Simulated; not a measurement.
CsPbBr3/CsGeI3 cubic perovskite (001) superlattice Cs8Pb5Br14Ge3I10 on CsPbBr3, with like interfaces (CsPbBr3 and CsGeI3 held in this type, which need not be the stable form; untilted and non-polar, as the cell's symmetry holds it, where a distortion can lie lower), space group P4/mmm.

```xyz
40
Lattice="6.0000 0.0000 0.0000 0.0000 6.0000 0.0000 0.0000 0.0000 48.3790" Properties=species:S:1:pos:R:3 pbc="T T T"
Cs     0.0000     0.0000     3.0918
Br     3.0000     3.0000     3.1060
Pb     3.0000     3.0000     6.1121
Br     3.0000     0.0000     6.1202
Br     0.0000     3.0000     6.1202
Cs     0.0000     0.0000     9.1075
Br     3.0000     3.0000     9.1093
Pb     3.0000     3.0000    12.1098
Br     3.0000     0.0000    12.1098
Br     0.0000     3.0000    12.1098
Cs     0.0000     0.0000    15.1120
Br     3.0000     3.0000    15.1102
Pb     3.0000     3.0000    18.1074
Br     3.0000     0.0000    18.0993
Br     0.0000     3.0000    18.0993
Cs     0.0000     0.0000    21.1277
Br     3.0000     3.0000    21.1135
Pb     3.0000     3.0000    24.0883
Br     3.0000     0.0000    24.0303
Br     0.0000     3.0000    24.0303
Cs     0.0000     0.0000    27.1853
I      3.0000     3.0000    27.3197
Ge     3.0000     3.0000    30.3245
I      3.0000     0.0000    30.2766
I      0.0000     3.0000    30.2766
Cs     0.0000     0.0000    33.2898
I      3.0000     3.0000    33.3064
Ge     3.0000     3.0000    36.2993
I      3.0000     0.0000    36.2993
I      0.0000     3.0000    36.2993
Cs     0.0000     0.0000    39.3087
I      3.0000     3.0000    39.2922
Ge     3.0000     3.0000    42.2740
I      3.0000     0.0000    42.3219
I      0.0000     3.0000    42.3219
Cs     0.0000     0.0000    45.4133
I      3.0000     3.0000    45.2789
Pb     3.0000     3.0000     0.1312
Br     3.0000     0.0000     0.1892
Br     0.0000     3.0000     0.1892
```

Computed with PBE (plane waves to 420 eV, PAW). No spin–orbit coupling; with elements this heavy it can move edges by tenths of an eV. Its k-point mesh 4×4×1, Fermi–Dirac width 0.01 eV.

Problem. List the levels next to the gap at Γ of this cell's own (folded) zone, from the top of the valence band (the table ends after a fixed count of bands, which can cut a degenerate set).

Solution. 
```
band  E − E_v (eV)
----  ------------
v4          -1.261
v3          -1.234
v2          -1.234
v1          -1.145
c1           1.743
c2           2.523
c3           2.647
c4           3.062
```
